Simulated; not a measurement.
**A computed series for Eu: pressure series**

Consider Eu in the bcc (W type) structure (space group Im-3m, No. 229; a = 4.236 Å; ferromagnetic).

Cell and atoms are relaxed at each pressure.

Level of theory: PBEsol, PAW, 420 eV (without spin-orbit coupling).

| variant | density | largest site moment | shortest interatomic distance |
|---|---|---|---|
| base | 6.64 g/cm³ | 6.97 μB | 3.669 Å |
| pressure −2 GPa | 5.61 g/cm³ | 7.06 μB | 3.881 Å |
| pressure −1 GPa | 6.19 g/cm³ | 7.00 μB | 3.756 Å |
| pressure 0.3 GPa | 6.76 g/cm³ | 6.96 μB | 3.646 Å |
| pressure 0.7 GPa | 6.92 g/cm³ | 6.95 μB | 3.619 Å |
| pressure 1.5 GPa | 7.20 g/cm³ | 6.93 μB | 3.570 Å |
| pressure 3 GPa | 7.68 g/cm³ | 6.91 μB | 3.495 Å |
| pressure 5 GPa | 8.24 g/cm³ | 6.88 μB | 3.414 Å |
| pressure 7.5 GPa | 8.86 g/cm³ | 6.87 μB | 3.332 Å |
| pressure 10 GPa | 9.46 g/cm³ | 6.86 μB | 3.261 Å |

The magnetic state is the one reached from the starting moments; the real material's order can differ, and small cells can't hold many antiferromagnetic ones. The state of the 4f shell was not checked for lower solutions. Load acts through the strain it causes; cell and atoms are relaxed under it. Whether these cells are dynamically stable was not tested. No other phases were tried under pressure.
